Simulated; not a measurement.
```xyz
24
Lattice="-0.0169 5.2715 5.2643 0.0003 -5.2896 5.2824 5.2832 -5.2900 0.0002" Properties=species:S:1:pos:R:3 pbc="T T T"
Hf    -0.0331    -4.0060     6.3285
Hf     0.0458     1.3691     6.4068
Zr     5.2774    -6.5976     3.7409
Ce     5.2690    -1.3472     3.6943
Ce     2.6183     1.3065     3.6966
Hf     2.6542    -3.9722     3.7333
Ce     2.6162    -1.3471     6.3470
Zr     2.6631    -6.5966     6.3550
O      1.4393    -5.5314     7.7985
O      1.4413    -0.0478     7.8005
O      3.6837    -5.5780     4.7634
O      3.8975    -0.0743     4.9759
O      1.0637     0.0967     5.1272
O      1.2699    -5.0893     5.2050
O      4.1287    -5.0905     2.3506
O      4.0510    -5.1935     7.4262
O      3.9298    -2.5235     7.7929
O      3.7240    -2.5079     2.5295
O      1.4332     2.7665     5.0096
O      1.4530    -2.5065     4.8043
O      4.1407    -8.0036     5.2168
O      4.0451    -2.9249     5.1217
O      1.1726    -2.8013     7.5347
O      1.2239    -2.7761     2.3073
```

Values marked by level come from PBE (plane waves to 420 eV, PAW); PBE with spin-orbit coupling (plane waves to 420 eV, PAW); HSE06 (plane waves to 420 eV, PAW). Geometries and values that name no level are of the first. Values not marked SOC have no spin–orbit coupling; the runs are not spin-polarised; PBE gaps are too small against experiment; cerium has no Hubbard term. Its k-point mesh 4×4×4, Fermi–Dirac width 0.01 eV. HSE06 ran on meshes of its own (3×3×3); its edges and gaps are taken over the mesh and over extra points off it, mostly where PBE has its edges.

Task: Give the composition and order of this alloy cell, and its volume, bond lengths and gap.

Result: A 24-atom cell of (Hf,Zr,Ce)OO started in the polar orthorhombic (Pca2_1) structure, site fractions Hf 0.375, Zr 0.250, Ce 0.375, short-range order -0.19 among the nearest mixed sites of the first mixed sublattice (0 is random, a negative value favours unlike neighbours), space group P1 at the end.
The volume per atom comes out as 12.24 Å³ and the Hf–O bonds (within 1.22 times the sum of covalent radii) is 2.270 Å on average, from 1.993 to 2.856 (24). The Ce–O bonds (within 1.22 times the sum of covalent radii) is 2.354 Å on average, from 2.253 to 2.486 (24). The O–Zr bonds (within 1.22 times the sum of covalent radii) is 2.247 Å on average, from 2.148 to 2.399 (16) and the check of the structure type is not passed: over a tenth of the atoms count other neighbours than the ideal type within 1.2 times their shortest bond (scaled by covalent radii), so no mixing enthalpy is given. The PBE gap over the mesh and listed points off it comes out as 1.76 eV and the HSE06 gap (3×3×3 mesh) is 3.35 eV. The PBE+SOC gap over the mesh and listed points off it is 1.62 eV.
